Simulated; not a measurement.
Consider ZnS in the zinc blende structure (space group F-43m, No. 216).

```
ZnS
1.0
    0.00000     2.67832     2.67832
    2.67832     0.00000     2.67832
    2.67832     2.67832     0.00000
Zn S
1 1
Direct
  0.00000   0.00000   0.00000
  0.25000   0.25000   0.25000
```

Cartesian axes are those of the cell as printed.

Calculations: PBEsol (PAW, no spin-orbit coupling).

Strains are applied to the cell and any free atomic positions relax; under biaxial strain the out-of-plane vector relaxes too.

One change was made to it. Results:

```tsv
quantity	base	after
electron mass	0.17 mₑ (at Γ)	0.15 mₑ out of plane, 0.19 mₑ in plane (at Γ)
band gap	2.09 eV	2.10 eV
volume per atom	19.21 Å³	18.57 Å³
valence-band top at Γ (three highest levels, from the VBM)	0.00, 0.00, 0.00 eV	0.00, 0.00, -0.27 eV
```

Problem. Name the change that was made.
A) biaxial strain +1.25 %, plane normal [111], relaxed out of plane
B) biaxial strain +2.50 %, plane normal [111], relaxed out of plane
C) biaxial strain −1.25 %, plane normal [111], relaxed out of plane
D) biaxial strain −2.50 %, plane normal [111], relaxed out of plane

Solution. D, biaxial strain −2.50 %, plane normal [111], relaxed out of plane. For comparison, the electron mass in the other runs: biaxial strain −1.25 %, plane normal [111], relaxed out of plane gives 0.16 mₑ out of plane, 0.18 mₑ in plane (at Γ); biaxial strain +2.50 %, plane normal [111], relaxed out of plane gives 0.17 mₑ out of plane, 0.15 mₑ in plane (at Γ); biaxial strain +1.25 %, plane normal [111], relaxed out of plane gives 0.17 mₑ out of plane, 0.16 mₑ in plane (at Γ).

Effective masses come from finite differences of ±0.01 Å⁻¹. No phonon test of stability was made.
